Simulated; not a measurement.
Start from ZnS in the zinc blende structure (space group F-43m, No. 216; a = 5.4434 Å). Axes: x, y, z lie along the cube axes.

All numbers come from PBE, no spin-orbit coupling.

Base values:

* **Valley order**: Γ 2.02 eV; L along ⟨111⟩ 3.26 eV; X along ⟨100⟩ 3.45 eV

The change: tensile biaxial strain of 1.67 % in the plane normal to [111], as in epitaxy on a mismatched substrate; the out-of-plane cell vector and the atoms relax.

Task: What happens to the valley order?

Result: The valley order (the lowest conduction-band minima on the path, energy above the VBM, named in the base's zone) changes from Γ 2.02 eV; L along ⟨111⟩ 3.26 eV; X along ⟨100⟩ 3.45 eV to Γ 1.83 eV; L along [111] 2.95 eV; L along [1-1-1] 3.20 eV.

Task: What does the calculation give for the hole mass after the change?

Result: The hole mass is 0.15 mₑ out of plane, 1.7 mₑ in plane (at Γ).

The levels and masses belong to the bands next to the band gap. Effective masses come from finite differences of ±0.01 Å⁻¹. Stability against distortions was not tested.
